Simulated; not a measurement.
```xyz
21
Lattice="20.5000 0.0000 0.0000 0.0000 20.5000 0.0000 0.0000 0.0000 3.1204" Properties=species:S:1:pos:R:3 pbc="T T T"
Mo     5.7312     8.6746     1.5602
Mo     5.7312    11.8254     1.5602
Mo     7.1234     7.1234     0.0000
Mo     7.0725    10.2500     0.0000
Mo     7.1234    13.3766     0.0000
Mo     8.6746     5.7312     1.5602
Mo     8.6800     8.6800     1.5602
Mo     8.6800    11.8200     1.5602
Mo     8.6746    14.7688     1.5602
Mo    10.2500     7.0725     0.0000
Mo    10.2500    10.2500     0.0000
Mo    10.2500    13.4275     0.0000
Mo    11.8254     5.7312     1.5602
Mo    11.8200     8.6800     1.5602
Mo    11.8200    11.8200     1.5602
Mo    11.8254    14.7688     1.5602
Mo    13.3766     7.1234     0.0000
Mo    13.4275    10.2500     0.0000
Mo    13.3766    13.3766     0.0000
Mo    14.7688     8.6746     1.5602
Mo    14.7688    11.8254     1.5602
```

Level of theory: PBE (plane waves to 420 eV, PAW). Mesh 1×1×20. No spin polarisation, so a magnetic state wasn't tested. It repeats along c; a and b span vacuum. A model structure. Only distortions within the start's symmetry and period were free. Values not marked SOC lack spin–orbit coupling. Buckling under compression is shut out by symmetry and the short period.

Question: Say what this body is, and give its properties.

Answer: Bare Mo wire along [100], 21 atoms a period. An idealised model, cut from the bulk lattice.
```
Item                                                           Result
-----------------------------------------------  --------------------
largest distance between nuclei across the axis                9.57 Å
energy over the bulk Mo                                +1044 meV/atom
PBE gap                                          none (under 0.01 eV)
work function (PBE)                                           3.96 eV
axial stiffness dF/dε                                          338 nN
```
